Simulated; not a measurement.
Output of an unnamed-code run (abridged):

```
WARN the atoms were moved onto the symmetric positions of the space group found under crystal.symmetry.tolerance 1.0e-5 (fractional …
WARN dft: RAYON_NUM_THREADS=1 ignored (pool sized by the plan → 1); use --threads N
Pseudopotentials: kind: paw
Pseudopotential: Mg, paw, valence charge 10
Pseudopotential: Sb, paw, valence charge 15
Crystal: 5 atoms, lattice volume = 129.028 Å³
Basis set: ecut = 420 eV, 2539 PW (Γ), exchange–correlation on 64×64×100 points (8 copies of the dense FFT grid, shifted against one another)
Bands: 36, of which v1, the nominal top of the filled ones, is band 30 counted from 1 (29 counted from 0)
Symmetry: 6 space group operations
Space group: P3m1 (ITA 156), of the structure as read, at distance tolerance 5.1e-5 Å
k-points: 12 of 75 (time reversal used)
Initial density: superposition of atomic densities (neutral atoms: chi_scale 0, normalization atom), corrected by the library's trained network
Initial wavefunctions: pseudopotential atomic-orbital guess
Eigensolver: davidson
Functional: x = pbe(κ = 0.804, μ = 0.2195149727645171), c = pbe(β = 0.06672455060314922)
SCF iter   1: F=—  HF=-18742.199419 eV  |F-HF|=—  |Δ(HF+E_count)|=         —  Δρ=1.46e-3  dr2=5.06e-3  ethr=1.77e-3  ⟨swp⟩=8.0  Hψ=1996  notcnv=0
all-band conjugate gradients solve this SCF's bands
preconditioner: auto → Resta (q_TF=auto, 2.401 Å⁻¹)
SCF iter   2: F=—  HF=-18742.197335 eV  |F-HF|=—  |Δ(HF+E_count)|=   2.08e-3  Δρ=1.01e-3  dr2=2.37e-3  ethr=8.43e-6  ⟨swp⟩=2.2  Hψ=783  notcnv=0  defer=13
SCF iter   3: F=—  HF=-18742.197346 eV  |F-HF|=—  |Δ(HF+E_count)|=   1.08e-5  Δρ=4.44e-4  dr2=3.72e-4  ethr=3.95e-6  ⟨swp⟩=2.1  Hψ=688  notcnv=0  defer=13
SCF iter   4: F=—  HF=-18742.197216 eV  |F-HF|=—  |Δ(HF+E_count)|=   1.29e-4  Δρ=1.86e-4  dr2=6.87e-5  ethr=6.20e-7  ⟨swp⟩=2.0  Hψ=633  notcnv=0  defer=13
SCF iter   5: F=—  HF=-18742.197175 eV  |F-HF|=—  |Δ(HF+E_count)|=   4.13e-5  Δρ=6.65e-5  dr2=8.84e-6  ethr=1.14e-7  ⟨swp⟩=2.0  Hψ=633  notcnv=0  defer=13
SCF iter   6: F=—  HF=-18742.197173 eV  |F-HF|=—  |Δ(HF+E_count)|=   2.18e-6  Δρ=2.13e-5  dr2=1.42e-6  ethr=1.47e-8  ⟨swp⟩=2.0  Hψ=633  notcnv=0  defer=13
SCF iter   7: F=—  HF=-18742.197173 eV  |F-HF|=—  |Δ(HF+E_count)|=   1.90e-7  Δρ=9.09e-6  dr2=1.55e-7  ethr=2.36e-9  ⟨swp⟩=2.8  Hψ=613  notcnv=0  defer=13
SCF iter   8: F=-18742.197173 eV  HF=-18742.197173 eV  |F-HF|=4.77e-10  |Δ(HF+E_count)|=   3.02e-8  Δρ=1.38e-6  dr2=3.89e-9  ethr=1.67e-10  ⟨swp⟩=9.9  Hψ=1780  notcnv=0
SCF 1 converged in 8 iterations: F = -18742.197173 eV  dr2 = 3.89e-9
SCF converged after 8 iterations
Free energy (F): -18742.197173 eV
Harris-Foulkes:  -18742.197173 eV  (|F-HF|=4.77e-10)
Internal energy: -18742.196875 eV  (E = F + TS)
E sigma→0 (E₀):  -18742.197024 eV
Entropy (-TS):   -0.000298 eV (-0.060 meV/atom)
Fermi energy:    7.570289 eV
--- Per-component energies (eV) ---
  E_band       = -1419.866744
  E_kinetic    = 643.922831
  E_local      = -8267.849962  (includes V_loc(G=0)·N_el)
  E_nonlocal   = 1013.206667
  E_hartree    = 3288.946864
  E_xc         = -364.369606
  E_vxc        = -305.673404  (∫ρ·V_xc dr)
  E_paw        = -10032.299627  (= ΣΔE_a)
  E_vpaw       = -1081.364325  (= ΣTr[D̂ρ^β])
  E_aug_tail   = -0.000011  (compensation charges beyond the density's cutoff)
  E_ewald      = -5023.754031
  E_smearing   = -0.000298  (= −TS)
  E_closure    = -0.000000  (closes the sum)
  Σ components = -18742.197173   (vs F -18742.197173, Δ=0.00e0)
--- Forces (eV/Å), atoms counted from 1 ---
  atom   1  Mg    -0.00000000    -0.00000000    -0.14485615
  atom   2  Mg     0.00000000    -0.00000000     0.01733213
  atom   3  Mg    -0.00000000     0.00000000     0.11053389
  atom   4  Sb    -0.00000000     0.00000000    -0.13840297
  atom   5  Sb     0.00000000    -0.00000000     0.15539199
  max |Σ_I F_I| component: 1.11e-6 eV/Å
--- Stress (GPa, compression-positive) ---
        1.714514       0.000000      -0.000000
        0.000000       1.714514       0.000000
       -0.000000       0.000000       1.259653
  P = ⅓ Tr σ = 1.5629 GPa (15.629 kbar)
  The stress holds the Pulay correction. Without it, at fixed plane waves, as pw.x and ABINIT print it: P = 1.5472 GPa
--- Band table (eV; the first three rows and the last of 12) ---
  k-point 0: bands = ["-69.4764", "-68.8134", "-68.7256", "-36.2339", "-36.2270", "-36.2270", "-35.5690", "-35.5690", "-35.5658", "-35.4805", "-35.4796", "-35.4796", "-20.7738", "-20.7738", "-20.7662", "-20.7517", "-20.7517", "-20.6717", "-20.6717", [...]
  k-point 1: bands = ["-69.4764", "-68.8134", "-68.7256", "-36.2339", "-36.2270", "-36.2270", "-35.5690", "-35.5690", "-35.5658", "-35.4805", "-35.4796", "-35.4796", "-20.7738", "-20.7738", "-20.7662", "-20.7517", "-20.7517", "-20.6717", "-20.6717", [...]
  k-point 2: bands = ["-69.4764", "-68.8134", "-68.7256", "-36.2339", "-36.2271", "-36.2271", "-35.5691", "-35.5690", "-35.5658", "-35.4804", "-35.4797", "-35.4796", "-20.7741", "-20.7734", "-20.7657", "-20.7518", "-20.7513", "-20.6720", "-20.6714", [...]
  k-point 11: bands = ["-69.4764", "-68.8134", "-68.7256", "-36.2339", "-36.2272", "-36.2271", "-35.5692", "-35.5691", "-35.5659", "-35.4804", "-35.4797", "-35.4797", "-20.7742", "-20.7730", "-20.7648", "-20.7516", "-20.7507", "-20.6723", [...]
```

The structure:

```xyz
5
Lattice="2.2732 -3.9372 0.0000 2.2732 3.9372 0.0000 0.0000 0.0000 7.2083" Properties=species:S:1:pos:R:3 pbc="T T T"
Mg     0.0000     0.0000     0.0500
Mg     2.2732     1.3124     4.5701
Mg     2.2732    -1.3124     2.6382
Sb     2.2732     1.3124     1.6435
Sb     2.2732    -1.3124     5.5648
```

### Question
Reconstruct the input of this run.

### Answer
Other spellings and defaults could give the same log, and not every line can be read from it. The input that was run (DFT, PBE, plane waves, default PAW files):

Unnamed-code input:
```yaml
# Mg3Sb2
crystal:
  lattice:
    - [2.27316000, -3.93722900, 0.00000000]
    - [2.27316000, 3.93722900, 0.00000000]
    - [0.00000000, 0.00000000, 7.20831000]
  atoms:
    - { symbol: Mg, position_ang: [0.00000000, 0.00000000, 0.04999684] }
    - { symbol: Mg, position_ang: [2.27316000, 1.31241229, 4.57006854] }
    - { symbol: Mg, position_ang: [2.27316000, -1.31241229, 2.63824146] }
    - { symbol: Sb, position_ang: [2.27316000, 1.31241229, 1.64349468] }
    - { symbol: Sb, position_ang: [2.27316000, -1.31241229, 5.56481532] }
basis:
  ecutwfc: 420.0 eV
kpoints:
  mp_grid: { grid: [5, 5, 3] }
hamiltonian:
  xc: pbe
  pseudopotentials: { kind: paw }
scf:
  occupations: { method: fermi_dirac, width: 0.02 eV }
output:
  forces: true
  eigenvalues: true
  stress: true
```

The starting cell has typed, rounded lattice constants, without a prior relaxation at this level. Its lattice was rescaled by up to half a per cent. One atom was moved a little off its site on purpose. Spin-orbit coupling is off. The unnamed code's pressure includes its estimate of the finite-basis (Pulay) stress.

The unnamed code is a program for electronic structure.
